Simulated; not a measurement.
Start of a relaxation of (SiC)7/(MgO)7 wurtzite (11-20) superlattice on GaN (SiC and MgO held in this type, which need not be the stable form):

```
CELL_PARAMETERS angstrom
      5.57390     0.00000     0.00000
      0.00000     5.24372     0.00000
      0.00000     0.00000    22.11619
ATOMIC_POSITIONS crystal
  Si 0.00000 0.00000 0.00000
  C  0.00000 0.37600 0.00000
  Si 0.66667 0.50000 0.00000
  C  0.66667 0.87600 0.00000
  Si 0.50000 0.00000 0.06797
  C  0.50000 0.37600 0.06797
  Si 0.16667 0.50000 0.06797
  C  0.16667 0.87600 0.06797
  Si 0.00000 0.00000 0.13594
  C  0.00000 0.37600 0.13594
  Si 0.66667 0.50000 0.13594
  C  0.66667 0.87600 0.13594
  Si 0.50000 0.00000 0.20391
  C  0.50000 0.37600 0.20391
  Si 0.16667 0.50000 0.20391
  C  0.16667 0.87600 0.20391
  Si 0.00000 0.00000 0.27188
  C  0.00000 0.37600 0.27188
  Si 0.66667 0.50000 0.27188
  C  0.66667 0.87600 0.27188
  Si 0.50000 0.00000 0.33985
  C  0.50000 0.37600 0.33985
  Si 0.16667 0.50000 0.33985
  C  0.16667 0.87600 0.33985
  Si 0.00000 0.00000 0.40782
  C  0.00000 0.37600 0.40782
  Si 0.66667 0.50000 0.40782
  C  0.66667 0.87600 0.40782
  Mg 0.50000 0.00000 0.47925
  O  0.50000 0.37600 0.47925
  Mg 0.16667 0.50000 0.47925
  O  0.16667 0.87600 0.47925
  Mg 0.00000 0.00000 0.55414
  O  0.00000 0.37600 0.55414
  Mg 0.66667 0.50000 0.55414
  O  0.66667 0.87600 0.55414
  Mg 0.50000 0.00000 0.62902
  O  0.50000 0.37600 0.62902
  Mg 0.16667 0.50000 0.62902
  O  0.16667 0.87600 0.62902
  Mg 0.00000 0.00000 0.70391
  O  0.00000 0.37600 0.70391
  Mg 0.66667 0.50000 0.70391
  O  0.66667 0.87600 0.70391
  Mg 0.50000 0.00000 0.77880
  O  0.50000 0.37600 0.77880
  Mg 0.16667 0.50000 0.77880
  O  0.16667 0.87600 0.77880
  Mg 0.00000 0.00000 0.85368
  O  0.00000 0.37600 0.85368
  Mg 0.66667 0.50000 0.85368
  O  0.66667 0.87600 0.85368
  Mg 0.50000 0.00000 0.92857
  O  0.50000 0.37600 0.92857
  Mg 0.16667 0.50000 0.92857
  O  0.16667 0.87600 0.92857
```

Method: PBE (plane waves to 420 eV, PAW). No spin–orbit coupling. Its k-point mesh 4×5×1, Fermi–Dirac width 0.01 eV.

Held fixed: cell quantities a, b, angles; free forces relaxed under 0.02 eV/Å.

Q: What does it relax into, and how much energy is released?

A: The energy falls by 2.611 eV, and the end has space group Pmc2_1, which the start had and the run cannot lower.

```
CELL_PARAMETERS angstrom
      5.57390     0.00000     0.00000
      0.00000     5.24372     0.00000
      0.00000     0.00000    22.27592
ATOMIC_POSITIONS crystal
  Si 0.99099 0.98560 0.00048
  C  0.98065 0.34044 0.00109
  Si 0.67568 0.48560 0.00048
  C  0.68602 0.84044 0.00109
  Si 0.50521 0.97206 0.06604
  C  0.49080 0.34772 0.06497
  Si 0.16146 0.47206 0.06604
  C  0.17587 0.84772 0.06497
  Si 0.00121 0.97479 0.13489
  C  0.99577 0.34987 0.13559
  Si 0.66545 0.47479 0.13489
  C  0.67090 0.84987 0.13559
  Si 0.50123 0.97445 0.20391
  C  0.49530 0.34926 0.20391
  Si 0.16544 0.47445 0.20391
  C  0.17137 0.84926 0.20391
  Si 0.00121 0.97479 0.27294
  C  0.99577 0.34987 0.27224
  Si 0.66545 0.47479 0.27294
  C  0.67090 0.84987 0.27224
  Si 0.50521 0.97206 0.34179
  C  0.49080 0.34772 0.34285
  Si 0.16146 0.47206 0.34179
  C  0.17587 0.84772 0.34285
  Si 0.99099 0.98560 0.40734
  C  0.98065 0.34044 0.40673
  Si 0.67568 0.48560 0.40734
  C  0.68602 0.84044 0.40673
  Mg 0.49907 0.00985 0.47870
  O  0.52205 0.40031 0.47611
  Mg 0.16759 0.50985 0.47870
  O  0.14461 0.90031 0.47611
  Mg 0.99197 0.02611 0.55376
  O  0.01248 0.40732 0.55579
  Mg 0.67469 0.52611 0.55376
  O  0.65418 0.90732 0.55579
  Mg 0.49713 0.02749 0.62967
  O  0.50801 0.41014 0.62854
  Mg 0.16953 0.52749 0.62967
  O  0.15865 0.91014 0.62854
  Mg 0.99858 0.02701 0.70391
  O  0.00659 0.40991 0.70391
  Mg 0.66808 0.52701 0.70391
  O  0.66008 0.90991 0.70391
  Mg 0.49713 0.02749 0.77815
  O  0.50801 0.41014 0.77928
  Mg 0.16953 0.52749 0.77815
  O  0.15865 0.91014 0.77928
  Mg 0.99197 0.02611 0.85406
  O  0.01248 0.40732 0.85203
  Mg 0.67469 0.52611 0.85406
  O  0.65418 0.90732 0.85203
  Mg 0.49907 0.00985 0.92912
  O  0.52205 0.40031 0.93171
  Mg 0.16759 0.50985 0.92912
  O  0.14461 0.90031 0.93171
```
